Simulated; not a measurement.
**Hydrogenated amorphous carbon (C$_{60}$H$_{16}$)**

It comes from a melt-quench run on a machine-learned potential (CHGNet), relaxed afterwards by DFT. The hot cell started wider than the set density and was brought back towards it in steps. It is the lowest in DFT energy of 2 quenches. It is a model cell: composition and starting density were chosen by hand, and all elements were melted together. No dispersion term was used. It was annealed in between by ab initio MD, 161 steps of 0.5 fs from 1925 K.

Computed with PBE, scalar-relativistic without spin-orbit coupling (plane waves to 420 eV, PAW). Geometry, pressure, stress and energy are those of the PBE run. Its sampling: a 2×2×2 Γ-centred mesh; Fermi-Dirac width 0.05 eV; no spin polarisation. The levels at the Fermi energy are partly filled. A closed spacing in one fast-quenched cell at PBE doesn't show the material to be a metal.

```yaml
number_of_atoms_in_the_cell: 76
Density (held, not predicted): 2.12 g/cm³
volume_per_atom: 7.60 Å³
Pressure on a 2×2×2 Γ-centred mesh: 9.85 GPa
Largest force and stress component on that mesh (the relaxation ran on one k-point at (1/4, 1/4, 1/4)): 0.42 eV/Å and 12.9 GPa
Energy relative to graphite + CH4 gas (lowest mix at this level among the phases computed, not always the ambient ones): 0.514 eV/atom
Gap on a 2×2×2 Γ-centred mesh (PBE): within the smearing (under twice its width)
```

Bonds are counted up to C-C 1.72 Å, C-H 1.30 Å, H-H 0.90 Å.

```yaml
Mean coordination of C: 3.13 (52 with 3, 8 with 4)
Mean coordination of H: 1.00 (16 with 1)
Mean C-C bond: 1.441 Å (spread 0.057 Å, 86 counted)
Mean C-H bond: 1.089 Å (spread 0.007 Å, 16 counted)
```

Its density started from a set value of 2.27 g/cm³. The simulated quench (nominally 320 K/ps over its main leg) is rapid and tends to freeze in more defects than a deposited or slowly cooled glass has. One small periodic cell is one sample of the glass; other quenches scatter about these values. The volume was held where the preparation left it, at a PBE pressure of 9.9 GPa. Stress components on the final sampling reach 12.9 GPa. On a 2×2×2 Γ-centred mesh force components of up to 0.42 eV/Å stay, since the relaxation ran on one k-point at (1/4, 1/4, 1/4).
